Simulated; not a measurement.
Consider GaN in the zinc blende structure (space group F-43m, No. 216; a = 4.4981 Å).

The other end (x = 1) is AlN in the zinc blende structure (space group F-43m, No. 216): 10.49 Å³/atom, gap 3.19 eV; this end may not be an ambient phase.

All numbers come from plane-wave PAW DFT at the PBEsol level (unnamed code 420 eV), no spin-orbit coupling.

Base values:

| Quantity | Value |
|---|---|
| Electron mass | 0.15 mₑ (at Γ) |

Perturbation: Al replaces 25.0 % of the Ga, ordered in a cell of 8 atoms (starting symmetry I-42m) and fully relaxed.

Tabulated Pauling electronegativity and covalent radius: Ga 1.81, 1.22 Å; Al 1.61, 1.21 Å.

Starting cell:

```
CELL_PARAMETERS angstrom
      0.00000    -4.46858     0.00000
      0.00000     0.00000    -4.46858
      4.46858     2.23429     2.23429
ATOMIC_POSITIONS crystal
  N  0.62500 0.62500 0.75000
  N  0.12500 0.12500 0.75000
  N  0.37500 0.87500 0.25000
  N  0.87500 0.37500 0.25000
  Ga 0.00000 0.00000 0.00000
  Ga 0.50000 0.50000 0.00000
  Al 0.75000 0.25000 0.50000
  Ga 0.25000 0.75000 0.50000
```

### Question
Predict the new mean first-shell distances.

### Answer
The mean first-shell distances amounts to Ga–N 1.949 Å (end compound 1.948 Å), Al–N 1.892 Å (end compound 1.896 Å).

### Question
Estimate the effect on the electron mass.

### Answer
The electron mass goes from 0.15 mₑ (at Γ) to 0.21 mₑ along c, 0.20 mₑ across (at Γ).

Each cell is one ordered arrangement of few atoms, which overstates ordering effects compared with a random alloy. Effective masses come from finite differences of ±0.01 Å⁻¹. Whether these cells are dynamically stable was not tested. This is not the structure that GaN has at room temperature and ambient pressure. This is not the structure that AlN has at room temperature and ambient pressure.
